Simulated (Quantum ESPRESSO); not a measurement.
**Several settings converged on the (001) slab of Y (cut from a parent of space group no. 194; 2 atoms in the cell)**

```
Y
1.0
    3.63905     0.00000     0.00000
   -1.81953     3.15151     0.00000
    0.00000     0.00000    16.85640
Y
2
Direct
  0.66667   0.33333   0.58473
  0.33333   0.66667   0.41527
```

Base method: PBE, PseudoDojo stringent norm-conserving (PBE) pseudopotentials (plane waves; Quantum ESPRESSO).

Base settings: ecutwfc = 75 Ry; occupations = smearing; smearing = gaussian; degauss = 0.0073499 Ry; mixing_mode = local-TF; potentials = {Y: Y.upf}; K_POINTS = automatic 5 5 1 0 0 0; conv_thr = 1e-09 Ry; mixing_beta = 0.3.

The count of work is k-points × plane waves × bands × iterations; it is no time. Core times come from one kind of shared machine, to one figure; runs under 30 s give none.

**The vacuum**

The mesh stays at the base's, so the ladder's end is converged at best in this setting alone.

Only quantities that move along the ladder and can be compared are tabulated.

```csv
vacuum between outermost atoms (Å),free energy less the last step's (meV/atom),largest difference of a force vector from the last step's (eV/Å),count of work / last,core time / last (rough)
3.0,-737.80,0.707,0.049,–
4.0,-389.44,0.991,0.068,–
5.0,-170.99,0.722,0.096,–
7.0,-17.89,0.231,0.18,–
10.0,-0.29,0.028,0.27,0.2
14.0,0.01,0.001,0.31,0.3
30.0,0.00,0.000,1.0,1
```

Smallest vacuum between outermost atoms (Å) that holds the forces within 0.02 eV/Å of the last step, with all finer ones: 14.0, at 0.31 of the last step's count of work and about 0.3 of the last step's time; the step before is off by 0.028 eV/Å.

Smallest vacuum between outermost atoms (Å) that holds the free energy within 1 meV/atom of the last step, with all finer ones: 10.0, at 0.27 of the last step's count of work and about 0.2 of the last step's time; the step before is off by 18 meV/atom.

**The k-point mesh**

Only quantities that move along the ladder and can be compared are tabulated.

| K_POINTS | free energy less the last step's (meV/atom) | largest difference of a force vector from the last step's (eV/Å) | count of work / last | core time / last (rough) |
|---|---|---|---|---|
| automatic 2 2 1 0 0 0 | -640.12 | 0.171 | 0.022 | 0.07 |
| automatic 4 4 1 0 0 0 | 66.32 | 0.048 | 0.066 | 0.1 |
| automatic 5 5 1 0 0 0 | -19.01 | 0.082 | 0.064 | 0.1 |
| automatic 7 7 1 0 0 0 | 2.79 | 0.025 | 0.12 | 0.2 |
| automatic 27 27 1 0 0 0 | 0.00 | 0.000 | 1.0 | 1 |

Coarsest K_POINTS that holds the free energy within 5 meV/atom: not settled: the last two steps still differ by 2.8 meV/atom, over half the tolerance, so the ladder does not show it.

Coarsest K_POINTS that holds the forces within 0.02 eV/Å: not settled: the last two steps still differ by 0.025 eV/Å, over half the tolerance, so the ladder does not show it.

**The plane-wave cutoff**

The mesh stays at the base's, so the ladder's end is converged at best in this setting alone.

Only quantities that move along the ladder and can be compared are tabulated.

```csv
ecutwfc,free energy less the last step's (meV/atom),largest difference of a force vector from the last step's (eV/Å),count of work / last,core time / last (rough)
38 Ry,854.89,0.019,0.14,–
45 Ry,271.46,0.005,0.20,–
52 Ry,72.55,0.001,0.26,0.2
75 Ry,0.46,0.000,0.27,0.3
90 Ry,0.26,0.000,0.49,0.4
150 Ry,0.00,0.000,1.0,1
```

Coarsest ecutwfc that holds the free energy within 1 meV/atom of the last step, with all finer ones: 75 Ry, at 0.27 of the last step's count of work and about 0.3 of the last step's time; the step before is off by 73 meV/atom.

Coarsest ecutwfc that holds the forces within 0.01 eV/Å of the last step, with all finer ones: 45 Ry, at 0.20 of the last step's count of work; the step before is off by 0.019 eV/Å.

On the base run: the starting cell has typed, rounded lattice constants, without a prior relaxation at this level. The slab is cut from that crystal, and its faces are unrelaxed. Its lattice was rescaled by up to half a per cent. Without a gap this mesh is coarse (it stands for a supercell whose shortest in-plane vector is 18 Å).
